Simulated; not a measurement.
Consider the following.

```
NaI
1.0
    4.57774     0.00000     0.00000
    2.28887     3.96444     0.00000
    2.28887    -1.32148     3.79672
Na I
1 1
Direct
  0.00000   0.00000   0.00000
  0.00000   0.50000   0.50000
```

No spin polarisation.

The values are results of PBE, without spin-orbit coupling, not measurements. Γ-centred 9×9×9 mesh, Fermi–Dirac width 0.05 eV.

Task: Predict the band gap, gap character, space group and valence-band top at Γ.

Result: The band gap is 3.58 eV and the gap character comes out as direct at Γ. The space group comes out as R-3m (No. 166). The valence-band top at Γ (three highest levels, from the VBM) comes out as 0.00, 0.00, -0.07 eV.

With I present, leaving out spin-orbit coupling can change the band edges. The cells carry an imposed strain or load. No phonon test of stability was made. The cell was made from NaI in the rock salt structure (space group Fm-3m, No. 225) by this change: biaxial strain −0.83 %, plane normal [111], relaxed out of plane.
